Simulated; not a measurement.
We consider cubic perovskite CsPbF₃, described by PBE-D4 (PAW).

Numerical settings: plane-wave cutoff 500 eV, scalar-relativistic PAW data made under PBE.

Computed at the level's own relaxed cell.

**Question.** Estimate the volume per atom and lattice constant a that the calculation returns.

**Answer.** 
volume per atom: 23.21 Å³/atom
lattice constant a: 4.878 Å

Note: the volume lies 7 % above that of the published cell.

Spin–orbit coupling is not included; it can shift volumes and moduli of such heavy elements.

Computing time: around 13 core-seconds (rough).
